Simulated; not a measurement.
## Response to strain in ZrN

The parent structure is ZrN in the rock salt structure (space group Fm-3m, No. 225; a = 4.5531 Å; relaxed with 0.1 eV smearing). Axes: x, y, z lie along the cube axes.

Strains are applied to the cell and any free atomic positions relax; under biaxial strain the out-of-plane vector relaxes too.

Calculations: unnamed code, PBEsol, PAW, cutoff 420 eV, without spin-orbit coupling, earlier PAW set.

Notes on the quantities. energy relative to the base: free energy F; pressure: mean of the normal stresses, compression positive.

| case | energy relative to the base | pressure | shortest interatomic distance |
|---|---|---|---|
| base | 0 meV/atom | 0.0 GPa | 2.277 Å |
| biaxial strain −0.82 %, plane normal [001], relaxed out of plane | +3.3 meV/atom | 3.8 GPa | 2.258 Å |
| biaxial strain −1.13 %, plane normal [110], relaxed out of plane | +5.0 meV/atom | 4.1 GPa | … |
| biaxial strain +1.21 %, plane normal [111], relaxed out of plane | +4.9 meV/atom | -3.6 GPa | 2.287 Å |
| isotropic strain −1.10 % | +11 meV/atom | 9.6 GPa | 2.252 Å |
| uniaxial strain ε_xx = −5.89 % | +94 meV/atom | … | 2.142 Å |

Q: Fill in the withheld entries from the trend.

A: 
- biaxial strain −1.13 %, plane normal [110], relaxed out of plane, shortest interatomic distance: 2.251 Å
- uniaxial strain ε_xx = −5.89 %, pressure: 21.2 GPa

Whether these cells are dynamically stable was not tested. All final runs are without spin polarisation. An odd electron count without spin: ZrN.
